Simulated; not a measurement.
**A computed series for CsBr: pressure series**

Consider CsBr in the CsCl type structure (space group Pm-3m, No. 221; a = 4.2420 Å).

Cell and atoms are relaxed at each pressure.

All numbers come from PBEsol, PAW, 420 eV (scalar-relativistic without spin-orbit coupling).

Computed cases, in order: pressure −2 GPa; pressure −1 GPa; 0 GPa (base); pressure 3 GPa; pressure 7 GPa; pressure 15 GPa; pressure 30 GPa; pressure 50 GPa; pressure 75 GPa; pressure 100 GPa.

Between which two neighbouring cases does the gap turn between direct and indirect?

Between pressure −1 GPa (4.16 eV, indirect, M → Γ) and 0 GPa (base) (4.45 eV, direct at Γ). The whole series: pressure −2 GPa: 3.68 eV, indirect, M → Γ; pressure −1 GPa: 4.16 eV, indirect, M → Γ; 0 GPa (base): 4.45 eV, direct at Γ; pressure 3 GPa: 4.50 eV, direct at Γ; pressure 7 GPa: 4.19 eV, direct at Γ; pressure 15 GPa: 3.67 eV, direct at Γ; pressure 30 GPa: 2.86 eV, direct at Γ; pressure 50 GPa: 1.97 eV, direct at Γ; pressure 75 GPa: 1.02 eV, direct at Γ; pressure 100 GPa: 0.19 eV, direct at Γ.

Load acts through the strain it causes; cell and atoms are relaxed under it. Stability against distortions was not tested. No other phases were tried under pressure. The zero or small gap of CsBr under pressure 100 GPa can change with the level of theory.
